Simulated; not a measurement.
```
CELL_PARAMETERS angstrom
      3.54132     0.00000     0.00000
     -1.77066     3.06688     0.00000
      0.00000     0.00000    26.02000
ATOMIC_POSITIONS crystal
  S  0.66667 0.33333 0.35967
  Pt 0.00000 0.00000 0.40780
  S  0.33333 0.66667 0.45469
  S  0.66667 0.33333 0.54531
  Pt 0.00000 0.00000 0.59220
  S  0.33333 0.66667 0.64033
```

Values marked by level come from PBE+D3(BJ) (plane waves to 420 eV, PAW); PBE+D3(BJ) with spin-orbit coupling (plane waves to 420 eV, PAW); HSE06 (plane waves to 420 eV, PAW). Geometries and values that name no level are of the first. Values not marked SOC have no spin–orbit coupling; PBE gaps are too small against experiment. Its k-point mesh 9×9×1, Fermi–Dirac width 0.01 eV. HSE06 ran on meshes of its own (9×9×1); its edges and gaps are taken over the mesh and over extra points off it, mostly where PBE has its edges. A dipole correction is on.

**Question.** Name the layers and their stacking, and give its binding and gap.

**Answer.** 2 layers of PtS2, started at parallel, no shift (PtS2 octahedral (1T); facing atoms over hollows or bridges).
The step of the vacuum level across the stack (top less bottom) comes out as 0.00 eV, the interaction energy of the frozen layers is -33.6 meV/Å² and it is the D3 dispersion term that makes it attractive at this geometry. The interaction energy without the D3 term at this geometry is +11.0 meV/Å² and the PBE gap over the mesh and listed points off it comes out as 0.90 eV, indirect (lowest direct gap 1.21 eV). The valence and conduction edges under the vacuum level of the lower face comes out as 5.52 and 4.62 eV and the HSE06 gap at the same geometry comes out as 1.54 eV. The PBE+SOC gap at the same geometry comes out as 0.94 eV.
